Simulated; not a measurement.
Consider HfO₂ (space group Pca2_1, No. 29; a = 5.247 Å, b = 5.030 Å, c = 5.059 Å).

Level of theory: DFT with r2SCAN, PAW potentials and a 500 eV plane-wave cutoff, no spin-orbit coupling.

For the base:

The band gap comes out as 4.97 eV and the density is 10.47 g/cm³. The smallest direct gap comes out as 5.17 eV and the space group comes out as Pca2_1 (No. 29).

It is then changed as follows: every Hf is replaced by Al, then cell and atoms are relaxed.

Tabulated Pauling electronegativity and covalent radius: Hf 1.30, 1.75 Å; Al 1.61, 1.21 Å.

Problem. How does this affect the band gap?

Solution. The band gap decreases by 4.35 eV to 0.62 eV. Al has one valence electron fewer than Hf, which leaves holes on the oxygens. The run ends ferromagnetic, with 4 μB per 12-atom cell, and the gap lies between minority-spin bands.

Problem. How does this affect the density?

Solution. The density falls by 6.90 g/cm³ to 3.57 g/cm³.

Problem. Predict the new smallest direct gap.

Solution. The smallest direct gap shrinks by 4.45 eV (5.17 eV → 0.72 eV).

Problem. What happens to the space group?

Solution. The space group becomes Pbcn (No. 60) (base: Pca2_1 (No. 29)).

Problem. What does the calculation give for the electron mass after the change?

Solution. The electron mass is 1.1 mₑ along a, 1.7 mₑ along b, 0.46 mₑ along c (at Γ).

The magnetic state is the one reached from the starting moments; the real material's order can differ, and small cells can't hold many antiferromagnetic ones. Spin-orbit coupling, missing from the scalar runs, can matter with Hf. Effective masses come from finite differences of ±0.01 Å⁻¹. No phonon test of stability was made. As relaxed here, AlO2 is a hypothetical phase, not in the database extracts checked. This is not the structure that HfO2 has at room temperature and ambient pressure.
